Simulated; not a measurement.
PBE against r2SCAN: BeTe, Te → H

Consider BeTe in the zinc blende structure (space group F-43m, No. 216; a = 5.664 Å).

(Cell as relaxed with PBE.)

Levels (PAW, earlier PAW set): PBE (420 eV, without spin-orbit coupling); r2SCAN (500 eV, no spin-orbit coupling).

Each level relaxes its own structure.

```csv
base,PBE,r2SCAN
volume per atom,22.71 Å³,22.63 Å³
lattice parameter a,5.664 Å,5.657 Å
band gap,2.03 eV,2.38 eV
```

Modification: every Te is replaced by H; the structure is relaxed again.

```csv
quantity,PBE,r2SCAN
volume per atom,6.12 Å³,6.07 Å³
band gap,zero,zero
```

PBE's volume per atom lies 0.040 Å³ above r2SCAN's (0.7 %); the two agree on the band gap. Neither level is exact; r2SCAN is the comparison here, not a measurement.

With Te present, leaving out spin-orbit coupling can change the band edges. Whether these cells are dynamically stable was not tested. As relaxed here, BeH is a hypothetical phase, not in the database extracts checked. All final runs are without spin polarisation. An odd electron count without spin: BeH.
